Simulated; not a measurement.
Results of PBE-D3(BJ) (PAW) for CsCl-type FeTi.

Numerical settings: plane-wave cutoff 520 eV, no spin polarisation, scalar-relativistic PAW data made under PBE.

Computed at the level's own relaxed cell.

**Question.** Estimate the lattice parameter a that the calculation returns.

**Answer.** 
lattice parameter a: 2.919 Å

Note: the volume lies 6 % below that of the published cell.

Cost on a shared machine: very roughly 40 core-seconds.
